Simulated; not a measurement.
## Element substitutions in Mg3Sb2

Consider Mg$_{3}$Sb$_{2}$ (space group P-3m1, No. 164; a = 4.567 Å, c = 7.247 Å).

Each row replaces one element on all its sites; cell and atoms are relaxed.

Computed with r2SCAN (PAW; 500 eV plane waves; no spin-orbit coupling).

```
change   c/a ratio  shortest interatomic distance
-------  ---------  -----------------------------
base         1.587                        2.819 Å
Mg → Be      1.716                        2.407 Å
Mg → Ta      1.774                        2.799 Å
Sb → Fe          …                              …
```

Q: Some entries are withheld; estimate them.

A: 
- Sb → Fe, c/a ratio: 1.237
- Sb → Fe, shortest interatomic distance: 2.550 Å

The magnetic state is the one reached from the starting moments; the real material's order can differ, and small cells can't hold many antiferromagnetic ones. Stability against distortions was not tested. As relaxed here, Be3Sb2, Ta3Sb2 and Mg3Fe2 are hypothetical phases, not in the database extracts checked. Spin-polarised in the final run: Mg3Fe2 (ferromagnetic, about 2.8 μB on each Fe); the other runs are not. An odd electron count without spin: Ta3Sb2. Mg3Fe2 changed shape or symmetry markedly on relaxing and may have left the parent's structure type.
